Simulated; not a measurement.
The slab is C(111) 1x1 surface, 12 top atoms, 3 bilayers, bottom bilayer H-capped and fixed, every top atom capped by H; cell 7.5 x 8.7 Å; H removed to leave two neighbouring bare sites; about 5 Å thick over the host's atoms, 36 atoms held. All values below come from PBE-D3(BJ) (plane waves to 420 eV, PAW). Sampling: 2x1x1 k points. Some slab states were started with spin and the others were run without it. No spin-orbit coupling. No Hubbard U. Results hold for this slab, coverage and mesh. All energies are electronic energies at 0 K, without vibrations. Each state was relaxed from one prepared geometry.

One WF6 a cell is brought to C(111):H with two neighbouring bare sites. Relaxed result near the molecule:

```
atom    x (Å)  y (Å)   z (Å)
-----  ------  -----  ------
H(29)  -0.007  4.353   7.826
H(30)   1.262  6.539   7.826
H(45)   2.521  0.000   7.826
H(46)   3.802  2.154   7.833
C(47)   2.516  4.354   6.563
H(61)   3.770  6.536   7.825
H(77)  -1.257  2.169   7.826
H(92)   5.037  4.346   7.826
W(a0)   1.983  3.450  10.684
F(a1)   2.583  4.521   9.238
F(a2)   1.416  2.458  12.157
F(a3)   3.578  3.828  11.572
F(a4)   0.425  3.026   9.718
F(a5)   2.809  1.955   9.902
F(a6)   1.101  4.949  11.358
```

Problem. What is the adsorption energy against the free WF6 and the slab before, and how much of it is dispersion?

Solution. -0.62 eV (negative: bound); the D3 term gives -0.40 eV of it. Its closest contacts to the rest of the cell: F(a5)...H(46) 2.30 Å, F(a4)...H(29) 2.35 Å, F(a4)...H(77) 2.67 Å.
